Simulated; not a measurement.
CsPbBr3 under load (untilted five-atom perovskite cell, space group P4/mmm; the room-temperature phase has tilted octahedra), PBEsol with spin-orbit coupling, rigid bands. Condition of this run: biaxial stress xx = yy = -2 GPa (compression positive) (the target of the relaxation). Band gap 0.48 eV, N_c = 1.03e18 cm⁻³ and N_v = 1.14e18 cm⁻³ at 300 K, conductivity masses along y (a = (6.16, 0.00, 0.00) Å; b = (0.00, 6.16, 0.00) Å; c = (0.00, 0.00, 5.81) Å) of 0.136 mₑ (electrons) and 0.168 mₑ (holes). Take k_BT = 0.02585 eV.

Task: What thermal injection velocity √(2k_BT/πm) limits a ballistic channel along the direction named?

Result: 1.46e7 cm/s for electrons and 1.31e7 cm/s for holes, a ratio of √(m_h/m_e) = 1.11, for dilute carriers.

Task: Find the intrinsic carrier density and the intrinsic Fermi level.

Result: n_i = √(N_c N_v) exp(−E_g/2k_BT) = 1.08e18 × exp(−9.28) = 1.0e14 cm⁻³. The level lies (k_BT/2) ln(N_v/N_c) = 1 meV from mid-gap (positive towards the conduction band). Each 0.1 eV added to the gap lowers n_i by a factor of 6.9.

Rigid bands with the computed gap, which PBEsol with spin-orbit coupling puts far below the measured gap of CsPbBr3, so that the real n_i is many orders of magnitude lower; masses take one relaxation time for all states.
